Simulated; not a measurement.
Reference: monolayer SnSe in a hypothetical litharge-type structure (P4/nmm, not the puckered layer of real SnSe), PBEsol, rigid bands (plane waves, PAW, scalar-relativistic); axes and stresses refer to this cell.

```
SnSe
1.0
    5.08264     0.00000     0.00000
    0.00000     5.08264     0.00000
    0.00000     0.00000    18.79633
Sn Se
2 2
Direct
  0.50000   0.00000   0.56505
  0.00000   0.50000   0.43495
  0.00000   0.00000   0.50000
  0.50000   0.50000   0.50000
```

The hole conductivity mass is 0.42 mₑ. The electron conductivity mass is 0.94 mₑ and the band gap is 1.07 eV.

Change: biaxial strain -3 % with spin-orbit coupling. What happens to hole conductivity mass, electron conductivity mass, band gap?

hole conductivity mass decreases to 0.22 mₑ; electron conductivity mass goes up to 1.47 mₑ; band gap falls to 0.62 eV.

Change: spin-orbit coupling switched on. What happens to hole conductivity mass, electron conductivity mass, band gap?

hole conductivity mass grows to 0.44 mₑ; electron conductivity mass decreases to 0.85 mₑ; band gap shrinks to 1.03 eV.

Masses are for dilute carriers at 300 K, harmonic means over directions unless an axis is named. Spin-orbit coupling is left out unless a row names it; in the unstrained sheet it changes the hole mass only slightly. The structure type is held under load, also where the real crystal would transform.
